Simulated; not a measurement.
A calculation on tetragonal perovskite PbTiO3 returned lattice constant a 3.808 Å, lattice parameter c 4.684 Å.

For reference: lattice constant a 3.88 Å (measured, 0 K, extrapolated to 0 K; as tabulated in Zhang et al. (2017), arXiv:1702.04817); lattice parameter c 4.155 Å (measured, 0 K, extrapolated to 0 K; as tabulated in Zhang et al. (2017), arXiv:1702.04817).

**Question.** Which level of theory produced these numbers?
A) RPBE
B) PBEsol+SOC
C) HSE06
D) BLYP

**Answer.** C, HSE06

The others give: PBEsol+SOC 3.849 Å, 4.326 Å; RPBE 3.867 Å, 5.016 Å; BLYP 3.862 Å, 5.040 Å.

Unless a cell is named, each level is at its own relaxed cell (BLYP 15.03, HSE06 13.58, PBEsol+SOC 12.82, RPBE 15.01 Å³/atom).

Caveats: RPBE and BLYP give a cell over a tenth larger than the measured one, all of it from a c axis that is too long: these levels overstate the tetragonal distortion. The program's density-functional and Hartree–Fock values are scalar-relativistic unless marked +SOC, with PAW data made under PBE.
